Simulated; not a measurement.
## KMgF3 under a change: uniaxial strain ε_zz = −0.60 %

Take KMgF3 in the cubic perovskite structure (space group Pm-3m, No. 221; a = 4.054 Å) as the base. Axes: x, y, z lie along the cube axes.

One thing is altered: uniaxial strain ε_zz = −0.60 %, all other strain components held at zero; the atoms relax in the strained cell.

All numbers come from PBE (PAW, scalar-relativistic without spin-orbit coupling). k-mesh 8×8×8 (Γ-centred); smearing 0.05 eV (Fermi–Dirac).

Volume per atom: 13.25 Å³ (base 13.33 Å³)
Shortest interatomic distance: 2.015 Å (base 2.027 Å)
Energy relative to the base (free energy F): +0.2 meV/atom
Pressure (mean of the normal stresses, compression positive): 0.42 GPa (base 0.01 GPa)
Band gap: 7.00 eV (base 6.96 eV)
Gap character: indirect, A → Γ
Smallest direct gap: 7.32 eV (base 7.28 eV)
Electron mass: 0.52 mₑ (at Γ) (base 0.52 mₑ (at Γ))
Stress (xx, yy, zz, yz, xz, xy; compression positive): (0.24, 0.24, 0.76, 0.00, 0.00, 0.00) GPa

Cost of the whole job for the changed cell (relaxation, final SCF and bands): very roughly 27 core-seconds.

Masses are band curvatures over ±0.01 Å⁻¹ around the edge. No phonon test of stability was made. Labels are those of the standard path for the cell's own space group.
